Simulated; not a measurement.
A calculation on SrHfO3 (I4/mcm, No. 140; start mp-3721; the tetragonal perovskite known at high temperature, not the orthorhombic Pnma phase of room temperature) returned lattice constant a 5.789 Å, lattice parameter c 8.350 Å, equilibrium volume per atom 13.99 Å³/atom, formation enthalpy -3.322 eV/atom.

Question: Which level of theory produced these numbers?
A) PBEsol
B) PBE-D4
C) LDA
D) PBE

Answer: D, PBE

The others give: LDA 5.654 Å, 8.206 Å, 13.12 Å³/atom, -3.702 eV/atom; PBEsol 5.715 Å, 8.271 Å, 13.51 Å³/atom, -3.416 eV/atom; PBE-D4 5.757 Å, 8.323 Å, 13.79 Å³/atom, -3.424 eV/atom.

Unless a cell is named, each level is at its own relaxed cell (LDA 13.12, PBE 13.99, PBE-D4 13.79, PBEsol 13.51 Å³/atom).

Caveats: the relaxation could not lower the start's symmetry, so the cell can be a saddle point above a distorted one (LDA, PBEsol, PBE-D4, PBE). In the PBE-D4 cell an interatomic distance lies near a switch of the dispersion term, which can move the relaxed cell. The program's density-functional and Hartree–Fock values are scalar-relativistic unless marked +SOC, with PAW data made under PBE.

A start named mp-… is a Materials Project structure.
